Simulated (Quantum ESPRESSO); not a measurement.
Output of a Quantum ESPRESSO run (abridged):

```
     Message from routine setup:
     using ibrav=0 with symmetry is DISCOURAGED, use correct ibrav instead
     G-vector sticks info
     --------------------
     sticks:   dense  smooth     PW     G-vecs:    dense   smooth      PW
     Sum         745     745    211                73611    73611   11569

     bravais-lattice index     =            0
     lattice parameter (alat)  =       5.3387  a.u.
     unit-cell volume          =     587.7770 (a.u.)^3
     number of atoms/cell      =            8
     number of atomic types    =            3
     number of electrons       =        70.00
     number of Kohn-Sham states=           42
     kinetic-energy cutoff     =      95.0000  Ry
     charge density cutoff     =     380.0000  Ry
     scf convergence threshold =      1.0E-10
     mixing beta               =       0.7000
     number of iterations used =            8  plain     mixing
     Exchange-correlation= PBE
                           (   1   4   3   4   0   0   0)

     crystal axes: (cart. coord. in units of alat)
               a(1) = (   1.000000   0.000000   0.000000 )
               a(2) = (  -0.500000   0.866025   0.000000 )
               a(3) = (   0.000000   0.000000   4.460504 )

     reciprocal axes: (cart. coord. in units 2 pi/alat)
               b(1) = (  1.000000  0.577350 -0.000000 )
               b(2) = (  0.000000  1.154701  0.000000 )
               b(3) = (  0.000000 -0.000000  0.224190 )

     ./Al.upf
     Pseudo is Norm-conserving + core correction, Zval =  3.0
     Using radial grid of 1876 points,  6 beta functions with:

     ./Cr.upf
     Pseudo is Norm-conserving + core correction, Zval = 14.0
     Using radial grid of 1638 points,  6 beta functions with:

     ./C.upf
     Pseudo is Norm-conserving + core correction, Zval =  4.0
     Using radial grid of 1248 points,  4 beta functions with:

     atomic species   valence    mass     pseudopotential
     Al                3.00    26.98150     Al( 1.00)
     Cr               14.00    51.99610     Cr( 1.00)
     C                 4.00    12.01100     C ( 1.00)

     24 Sym. Ops., with inversion, found (12 have fractional translation)

   Cartesian axes

     site n.     atom                  positions (alat units)
         1        Al     tau(   1) = (   0.5000000   0.2886751   1.1151261  )
         2        Al     tau(   2) = (  -0.0000000   0.5773503   3.3453783  )
         3        Cr     tau(   3) = (  -0.0000000   0.5773503   1.8508417  )
         4        Cr     tau(   4) = (   0.5000000   0.2886751   2.6096627  )
         5        Cr     tau(   5) = (   0.5000000   0.2886751   4.0810939  )
         6        Cr     tau(   6) = (  -0.0000000   0.5773503   0.3794105  )
         7        C      tau(   7) = (   0.0000000   0.0000000   2.2302522  )
         8        C      tau(   8) = (   0.0000000   0.0000000   0.0000000  )

     number of k points=    24  Fermi-Dirac smearing, width (Ry)=  0.0100
                       cart. coord. in units 2pi/alat
        k(    1) = (   0.0000000   0.0000000   0.0000000), wk =   0.0123457
        k(    2) = (   0.0000000   0.0000000  -0.1120949), wk =   0.0123457
        k(    3) = (   0.0000000   0.1283001   0.0000000), wk =   0.0740741
   [... 21 lines left out ...]

     Dense  grid:    73611 G-vectors     FFT dimensions: (  36,  36, 150)

     Initial potential from superposition of free atoms

     starting charge      69.9893, renormalised to      70.0000

     Self-consistent Calculation

     iteration #  1     ecut=    95.00 Ry     beta= 0.70
     Davidson diagonalization with overlap
     ethr =  1.00E-02,  avg # of iterations =  2.1

     total energy              =    -742.75196990 Ry
     estimated scf accuracy    <       4.78008984 Ry

     iteration #  2     ecut=    95.00 Ry     beta= 0.70
     Davidson diagonalization with overlap
     ethr =  6.83E-03,  avg # of iterations =  6.2

     total energy              =    -741.30634752 Ry
     estimated scf accuracy    <      25.54199924 Ry

     iteration #  3     ecut=    95.00 Ry     beta= 0.70
     Davidson diagonalization with overlap
     ethr =  6.83E-03,  avg # of iterations =  3.8

     total energy              =    -745.21295628 Ry
     estimated scf accuracy    <       2.09495349 Ry

   [... 23 blocks of this kind left out ...]

     iteration # 27     ecut=    95.00 Ry     beta= 0.70
     Davidson diagonalization with overlap
     ethr =  3.80E-13,  avg # of iterations =  1.6

     total energy              =    -745.50352683 Ry
     estimated scf accuracy    <          2.2E-10 Ry

     iteration # 28     ecut=    95.00 Ry     beta= 0.70
     Davidson diagonalization with overlap
     ethr =  3.21E-13,  avg # of iterations =  3.9

     End of self-consistent calculation

          k = 0.0000 0.0000 0.0000 (  9199 PWs)   bands (ev):

   -56.6910 -56.6909 -56.6366 -56.6365 -28.1667 -28.1650 -27.9571 -27.9571
   -27.9571 -27.9571 -27.9173 -27.9173 -27.9172 -27.9172 -27.8638 -27.8621
     1.6997   1.7971   5.5726   6.3300   7.8644   9.0451  11.2420  11.2420
    11.2444  11.2444  11.9755  12.7698  13.7959  14.0618  14.1761  14.1761
    14.1917  14.1917  15.0460  15.0460  15.0783  15.0783  15.8607  15.8607
    15.9093  15.9093

          k = 0.0000 0.0000-0.1121 (  9170 PWs)   bands (ev):

   -56.6910 -56.6910 -56.6366 -56.6366 -28.1659 -28.1659 -27.9571 -27.9571
   -27.9571 -27.9571 -27.9173 -27.9173 -27.9173 -27.9173 -27.8629 -27.8629
     1.7470   1.7470   5.8852   5.8852   8.4917   8.4917  11.2432  11.2432
    11.2432  11.2432  12.3792  12.3792  13.9532  13.9532  14.1839  14.1839
    14.1839  14.1839  15.0617  15.0617  15.0617  15.0617  15.8855  15.8855
    15.8855  15.8855

   [... 22 blocks of this kind left out ...]

     the Fermi energy is    15.2524 ev

!    total energy              =    -745.50352683 Ry
     estimated scf accuracy    <          6.9E-11 Ry
     smearing contrib. (-TS)   =      -0.02994397 Ry
     internal energy E=F+TS    =    -745.47358286 Ry

     The total energy is F=E-TS. E is the sum of the following terms:
     one-electron contribution =    -474.65657195 Ry
     hartree contribution      =     271.91816185 Ry
     xc contribution           =    -118.72406118 Ry
     ewald contribution        =    -424.01111157 Ry

     convergence has been achieved in  28 iterations

     Forces acting on atoms (cartesian axes, Ry/au):

     atom    1 type  1   force =     0.00000000    0.00000000    0.00000000
     atom    2 type  1   force =     0.00000000    0.00000000    0.00000000
     atom    3 type  2   force =     0.00000000   -0.00000000   -0.00161677
     atom    4 type  2   force =     0.00000000    0.00000000    0.00161677
     atom    5 type  2   force =     0.00000000   -0.00000000   -0.00161677
     atom    6 type  2   force =     0.00000000   -0.00000000    0.00161677
     atom    7 type  3   force =     0.00000000    0.00000000    0.00000000
     atom    8 type  3   force =     0.00000000    0.00000000   -0.00000000

     Total force =     0.003234     Total SCF correction =     0.000017

          total   stress  (Ry/bohr**3)                   (kbar)     P=       43.17
   0.00026034  -0.00000000   0.00000000           38.30       -0.00        0.00
  -0.00000000   0.00026034   0.00000000           -0.00       38.30        0.00
  -0.00000000  -0.00000000   0.00035964           -0.00       -0.00       52.90

   JOB DONE.
```

### Question
Write an input that gives this output.

### Answer
Other spellings and defaults could give the same log, and not every line can be read from it. The input that was run (DFT, PBE, plane waves, PseudoDojo standard norm-conserving (PBE) pseudopotentials):

```fortran
&control
    calculation = 'scf',
    outdir = './work',
    pseudo_dir = './',
    tprnfor = .true.,
    tstress = .true.,
/
&system
    ibrav = 0,
    nat = 8,
    ntyp = 3,
    ecutwfc = 95,
    occupations = 'smearing',
    smearing = 'fd',
    degauss = 0.0099958,
/
&electrons
    conv_thr = 1.0d-10,
    mixing_beta = 0.7,
/
ATOMIC_SPECIES
Al    26.9815  Al.upf
Cr    51.9961  Cr.upf
C     12.0110  C.upf
CELL_PARAMETERS angstrom
   2.82509979     0.00000000     0.00000000
  -1.41254989     2.44660818     0.00000000
   0.00000000     0.00000000    12.60137000
ATOMIC_POSITIONS crystal
Al    0.66666667    0.33333333    0.25000000
Al    0.33333333    0.66666667    0.75000000
Cr    0.33333333    0.66666667    0.41494000
Cr    0.66666667    0.33333333    0.58506000
Cr    0.66666667    0.33333333    0.91494000
Cr    0.33333333    0.66666667    0.08506000
C     0.00000000    0.00000000    0.50000000
C     0.00000000    0.00000000    0.00000000
K_POINTS automatic
9 9 2  0 0 0
```

The starting cell comes from a database of computed structures (which also holds hypothetical and non-ambient phases and stackings), without a prior relaxation at this level. Spin polarisation is off. With a pressure of about 4 GPa the cell is away from its equilibrium volume at this level.
